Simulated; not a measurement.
**Point defect Li interstitial in wurtzite ZnO**

These are PBE, PAW (plane waves to 420 eV) values and carry that method's errors. Cell: 96 sites, 3×2×2 repeats of a cell of 8 atoms; final energies on a 2×2×2 shifted mesh. Site at the start: void with 1O nearest, no. 2. A cell of this size leaves errors of a few tenths of an eV, and larger ones where an electron fills the conduction band. PBE underestimates the host's gap, which shifts levels and can delocalise carriers. Spin–orbit coupling is left out. Each state is the lowest found from its start.

Formation energies E_f are those of the neutral cell. Chemical conditions: O-rich (Δμ(Li) = -2.82 eV, bounded by Li2O2 (P6_3/mmc); only phases computed here count, gases as isolated molecules at 0 K); Zn-rich (Δμ(Li) = -1.34 eV, bounded by Li2O (Fm-3m); only phases computed here count, gases as isolated molecules at 0 K). Reference phases: Li: bcc Li.

The name describes the start; the neighbours show where the atoms ended.

| charge | moment (μB) | largest move off a lattice site (Å) | neighbours of the last Li atom of the defect at the end (Å) | E_f, O-rich (eV) | E_f, Zn-rich (eV) |
|---|---|---|---|---|---|
| +1 | not spin-polarised | 0.16 | O 1.92, O 1.92, O 1.93 | – | – |
| 0† | quenched | 0.16 | O 1.92, O 1.92, O 1.93 | 2.44 | 0.96 |

† Not settled in this cell, so no level is given: charge 0: a level filled in part. The extra electron sits in the host's conduction band, not on the Li, which is a shallow donor. Band filling isn't corrected for, so both E_f values are too high for a dilute defect.

Starting moments that weren't kept: charge 0 began with 1 μB and ended with 0.0.

No other site or start that was run ended lower by more than 0.1 eV.
